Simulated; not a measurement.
Related cells compared by their band gap.

Cell A: LiB(CN)4 (F-43m), 10 atoms in the cell; this is a structure built by hand that this text hasn't matched to a measured one, k-point mesh 6×6×6 on the run's own vectors.
```xyz
10
Lattice="0.0000 5.5255 5.5255 5.5255 0.0000 5.5255 5.5255 5.5255 0.0000" Properties=species:S:1:pos:R:3 pbc="T T T"
B      0.0000     0.0000     0.0000
Li     8.2883     8.2883     8.2883
C      6.4424     6.4424    10.1342
N      7.1112     7.1112     9.4654
C     10.1342     6.4424     6.4424
N      9.4654     7.1112     7.1112
C      6.4424    10.1342     6.4424
N      7.1112     9.4654     7.1112
C     10.1342    10.1342    10.1342
N      9.4654     9.4654     9.4654
```

Cell B: LiB(CN)4 (P-43m), 10 atoms in the cell; this is a structure built by hand that this text hasn't matched to a measured one, k-point mesh 6×6×6 on the run's own vectors.
```
CELL_PARAMETERS angstrom
      5.54065     0.00000     0.00000
      0.00000     5.54065     0.00000
      0.00000     0.00000     5.54065
ATOMIC_POSITIONS crystal
  B  0.00000 0.00000 0.00000
  Li 0.50000 0.50000 0.50000
  C  0.16566 0.16566 0.16566
  N  0.28640 0.28640 0.28640
  C  0.16566 0.83434 0.83434
  N  0.28640 0.71360 0.71360
  C  0.83434 0.16566 0.83434
  N  0.71360 0.28640 0.71360
  C  0.83434 0.83434 0.16566
  N  0.71360 0.71360 0.28640
```

Plane-wave PAW calculations with the program, its default PAW set, cutoff 420 eV, 500 eV for r2SCAN. The structures are at rest with PBE; other levels are single points on them. HSE06 runs on coarser k-point meshes, its gaps mended by the PBE difference between the two meshes. Neutral cells; Fermi-Dirac smearing of at most 0.05 eV in the solids, energies taken to zero width. The lattices are those relaxed with PBE, so at other levels the solids can be strained, which adds to the spread. No structure search was made; lower ones may exist. A dispersion term ran beside these levels; it doesn't touch the electrons. Gaps are highest filled to lowest empty Kohn-Sham level on the run's k-point mesh, states of defects and surfaces included; edges off the mesh make the true gap smaller, and under 0.08 eV counts as none.

Question: Predict the band gap (eV) of each cell with r2SCAN.

Answer: 
| cell | r2SCAN |
|---|---|
| A | 7.08 (direct) |
| B | 6.80 (indirect) |

With r2SCAN the value of A exceeds that of B by 0.28 eV.

Question: Does the picture change with the functional?

Answer: 
| system | PBE | HSE06 |
|---|---|---|
| A | 6.61 (indirect) | 8.21 |
| B | 6.39 (indirect) | 7.94 |

With PBE the value of A exceeds that of B by 0.22 eV. With HSE06 the value of A exceeds that of B by 0.27 eV.
